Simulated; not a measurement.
Response to strain in TiC

Base system: TiC in the rock salt structure (space group Fm-3m, No. 225; relaxed with 0.1 eV smearing).

```yaml
crystal:
  lattice:
    - [0.00000, 2.16654, 2.16654]
    - [2.16654, 0.00000, 2.16654]
    - [2.16654, 2.16654, 0.00000]
  atoms:
    - { symbol: Ti, position: [0.00000, 0.00000, 0.00000] }
    - { symbol: C, position: [0.50000, 0.50000, 0.50000] }
```

Cartesian axes are those of the cell as printed.

Strains are applied to the cell and any free atomic positions relax; under biaxial strain the out-of-plane vector relaxes too.

Calculations: PBE (plane waves to 420 eV, PAW, scalar-relativistic without spin-orbit coupling).

Candidates:
(a) biaxial strain +1.25 %, plane normal [111], relaxed out of plane
(b) biaxial strain −2.50 %, plane normal [111], relaxed out of plane
(c) biaxial strain −0.83 %, plane normal [111], relaxed out of plane
(d) biaxial strain +1.67 %, plane normal [111], relaxed out of plane
(e) biaxial strain +0.42 %, plane normal [111], relaxed out of plane

**Question.** Order them by out-of-plane strain, lowest first.

**Answer.** (d) biaxial strain +1.67 %, plane normal [111], relaxed out of plane (-0.96 %), (a) biaxial strain +1.25 %, plane normal [111], relaxed out of plane (-0.72 %), (e) biaxial strain +0.42 %, plane normal [111], relaxed out of plane (-0.24 %), (c) biaxial strain −0.83 %, plane normal [111], relaxed out of plane (+0.48 %), (b) biaxial strain −2.50 %, plane normal [111], relaxed out of plane (+1.45 %)

Stability against distortions was not tested. The final runs are not spin-polarised.

The program is a first-principles code.
